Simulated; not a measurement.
## Hypothetical P6_3mc GeSe: pressure series

Base system: GeSe (space group P6_3mc, No. 186; a hypothetical phase, not in the database extracts checked).

```xyz
4
Lattice="4.7112 0.0000 0.0000 -2.3556 4.0801 0.0000 0.0000 0.0000 5.6929" Properties=species:S:1:pos:R:3 pbc="T T T"
Ge     2.3556     1.3600     0.2312
Ge     0.0000     2.7200     3.0776
Se     2.3556     1.3600     3.3280
Se     0.0000     2.7200     0.4816
```

Cell and atoms are relaxed at each pressure.

Level of theory: PBEsol (plane waves to 420 eV, PAW, without spin-orbit coupling).

Computed cases, in order: pressure −2 GPa; pressure −1 GPa; 0 GPa (base); pressure 0.9 GPa; pressure 2.1 GPa; pressure 4.5 GPa; pressure 9 GPa; pressure 15 GPa; pressure 22.5 GPa; pressure 30 GPa.

Problem. Between which two neighbouring cases does the space group change?

Solution. Between pressure 4.5 GPa (P6_3mc (No. 186)) and pressure 9 GPa (P6_3/mmc (No. 194)). The whole series: pressure −2 GPa: P6_3mc (No. 186); pressure −1 GPa: P6_3mc (No. 186); 0 GPa (base): P6_3mc (No. 186); pressure 0.9 GPa: P6_3mc (No. 186); pressure 2.1 GPa: P6_3mc (No. 186); pressure 4.5 GPa: P6_3mc (No. 186); pressure 9 GPa: P6_3/mmc (No. 194); pressure 15 GPa: P6_3/mmc (No. 194); pressure 22.5 GPa: P6_3/mmc (No. 194); pressure 30 GPa: P6_3/mmc (No. 194).

A case with no gap was solved on a k-mesh chosen for an insulator, which is coarse for it. Load acts through the strain it causes; cell and atoms are relaxed under it. Stability against distortions was not tested. Competing high-pressure phases were not computed. All final runs are without spin polarisation. The buckling of the Ge–Se layers shrinks steadily along this pressure series and is gone by 9 GPa, where the layers are flat; the cell lengths show no jump.

The program is an electronic-structure code.
